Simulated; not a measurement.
A relaxation of the atoms of the (001) slab of KMg6Ga (cut from a parent of space group no. 38; 16 atoms in the cell) with the program.

Computed with PBEsol, default PAW files made with PBE (plane waves).

The change in words: atoms moved at random; relax: default → atoms; relax.f_tol: default → 0.1 eV/Å. Reference geometry:
```xyz
16
Lattice="5.2550 0.0000 0.0000 0.0000 7.0075 0.0000 0.0000 0.0000 26.6666" Properties=species:S:1:pos:R:3 pbc="T T T"
K      0.0000     3.5037    13.9473
K      0.0000     0.0000     8.0810
Mg     0.0000     1.8299    16.8475
Mg     0.0000     5.1776    16.8475
Mg     0.0000     3.5037     8.0000
Mg     2.6275     1.9151    18.6666
Mg     2.6275     5.0924    18.6666
Mg     2.6275     3.5037     9.9887
Mg     0.0000     5.3337    10.9812
Mg     0.0000     1.6738    10.9812
Mg     0.0000     0.0000    13.8664
Mg     2.6275     5.4188    12.8002
Mg     2.6275     1.5887    12.8002
Mg     2.6275     0.0000    15.8551
Ga     2.6275     3.5037    16.0651
Ga     2.6275     0.0000    10.1987
```

Reference input (self-consistent single point, DFT, PBEsol, plane waves, default PAW files made with PBE): kpoints.mp_grid.grid = 4 3 1; hamiltonian.xc = pbesol; hamiltonian.pseudopotentials = {kind: paw} (the program's default PAW files); scf.occupations.method = cold; scf.occupations.width = 0.05 eV; efield.axis = 3; efield.dipole_correction = true. This run's input differs from it in these lines:

Input:
```diff
@@ -7,18 +7,18 @@
   atoms:
-    - { symbol: K, position: [0.000000, 0.500000, 0.523025] }
-    - { symbol: K, position: [0.000000, 0.000000, 0.303038] }
-    - { symbol: Mg, position: [0.000000, 0.261140, 0.631783] }
-    - { symbol: Mg, position: [0.000000, 0.738860, 0.631783] }
-    - { symbol: Mg, position: [0.000000, 0.500000, 0.300001] }
-    - { symbol: Mg, position: [0.500000, 0.273290, 0.699999] }
-    - { symbol: Mg, position: [0.500000, 0.726710, 0.699999] }
-    - { symbol: Mg, position: [0.500000, 0.500000, 0.374577] }
-    - { symbol: Mg, position: [0.000000, 0.761140, 0.411796] }
-    - { symbol: Mg, position: [0.000000, 0.238860, 0.411796] }
-    - { symbol: Mg, position: [0.000000, 0.000000, 0.519991] }
-    - { symbol: Mg, position: [0.500000, 0.773290, 0.480009] }
-    - { symbol: Mg, position: [0.500000, 0.226710, 0.480009] }
-    - { symbol: Mg, position: [0.500000, 0.000000, 0.594568] }
-    - { symbol: Ga, position: [0.500000, 0.500000, 0.602443] }
-    - { symbol: Ga, position: [0.500000, 0.000000, 0.382452] }
+    - { symbol: K, position: [0.005860, 0.500930, 0.523917] }
+    - { symbol: K, position: [-0.000273, 0.000573, 0.302609] }
+    - { symbol: Mg, position: [-0.007088, 0.257810, 0.632546] }
+    - { symbol: Mg, position: [-0.002018, 0.742021, 0.630865] }
+    - { symbol: Mg, position: [-0.000242, 0.500279, 0.300652] }
+    - { symbol: Mg, position: [0.503551, 0.275696, 0.699874] }
+    - { symbol: Mg, position: [0.501990, 0.726875, 0.698930] }
+    - { symbol: Mg, position: [0.495526, 0.502199, 0.374166] }
+    - { symbol: Mg, position: [0.001869, 0.759074, 0.412175] }
+    - { symbol: Mg, position: [-0.004868, 0.239913, 0.413691] }
+    - { symbol: Mg, position: [-0.003980, -0.000278, 0.519886] }
+    - { symbol: Mg, position: [0.507092, 0.775463, 0.479137] }
+    - { symbol: Mg, position: [0.503277, 0.225408, 0.480212] }
+    - { symbol: Mg, position: [0.501838, -0.001065, 0.594050] }
+    - { symbol: Ga, position: [0.498849, 0.497617, 0.602328] }
+    - { symbol: Ga, position: [0.498615, -0.002516, 0.382232] }
 kpoints:
@@ -37,2 +37,4 @@
     width: 0.05
+relax:
+  f_tol: 0.1
 output:
```

Log, with long lists cut:

```
   [... SCF lines of the steps left out ...]
relax step   1: F+E_penalty+E_count = -33457.64847442 eV  Δ(F+E_penalty+E_count) = +0.000e0 eV  max|allowed force component| = 6.324e-1 eV/Å  Δτ_max = 0.0000 Å  (6 SCF iters, dr2 threshold 1.00e-4 eV, accepted)
relax step   2: F+E_penalty+E_count = -33458.03936553 eV  Δ(F+E_penalty+E_count) = -3.909e-1 eV  max|allowed force component| = 3.657e-1 eV/Å  Δτ_max = 0.1935 Å  (7 SCF iters, dr2 threshold 2.50e-5 eV, accepted)
   [... lines left out ...]
relax step  19: F+E_penalty+E_count = -33459.38772910 eV  Δ(F+E_penalty+E_count) = -5.935e-2 eV  max|allowed force component| = 1.090e-1 eV/Å  Δτ_max = 0.1942 Å  (6 SCF iters, dr2 threshold 1.01e-5 eV, accepted)
relax step  20: F+E_penalty+E_count = -33459.44618377 eV  Δ(F+E_penalty+E_count) = -5.845e-2 eV  max|allowed force component| = 9.493e-2 eV/Å  Δτ_max = 0.1949 Å  (8 SCF iters, accepted)
relax step  21: F+E_penalty+E_count = -33459.50375511 eV  Δ(F+E_penalty+E_count) = -5.757e-2 eV  max|allowed force component| = 9.569e-2 eV/Å  Δτ_max = 0.1989 Å  (8 SCF iters, accepted)
Stability not checked (fill_not_monotonic)
Free energy (F): -33459.503755 eV
Internal energy: -33459.503671 eV  (E = F + TS)
E sigma→0 (E₀):  -33459.503727 eV
Entropy (-TS):   -0.000084 eV (-0.005 meV/atom)
Fermi energy:    0.602040 eV
Dipole field:    D = -0.065011 V/Å  (p = -0.352798 e·Å, saw-weighted, corrected)
Work function:   Φ+ = 3.6324 eV   Φ− = 1.8987 eV
Levels:          The Fermi level and band energies are counted from a zero that moves with the ramp; work functions are not
--- Forces (eV/Å), atoms counted from 1 ---
  atom   1  K     -0.00146042     0.00288269     0.03963804
   [... lines left out ...]
    - { symbol: Mg, position: [0.5076958765535502, 0.2949586625103881, 0.4889419098734101] }
    - { symbol: Mg, position: [0.5109920964743132, -0.07927711631868828, 0.5727378185703316] }
    - { symbol: Ga, position: [0.47268324771958475, 0.3124626301242086, 0.5933946214131545] }
    - { symbol: Ga, position: [0.5026171559557139, 0.15932295085915468, 0.3744636332880867] }
```

The run stopped because the forces met its loose threshold. In the last steps the energy was still falling steadily and atoms were still moving, so the final geometry isn't a minimum, and its energy and work functions aren't those of a fully relaxed slab.

Summary of the result:
Free energy E − TS (on the zero of these files): -33459.5038 eV
Fermi level (on the code's own zero): 0.60 eV
Largest force (vector length): 0.113 eV/Å
Relaxation steps: 21

The starting cell comes from a database of computed structures (which also holds hypothetical and non-ambient phases and stackings), without a prior relaxation at this level. The slab is cut from that crystal, and its faces start unrelaxed. Its lattice was rescaled in the plane by a random factor within 2.5 % of one. For this run, on top of that: atoms moved at random.

Cost on one core of a shared machine: roughly 10 min.
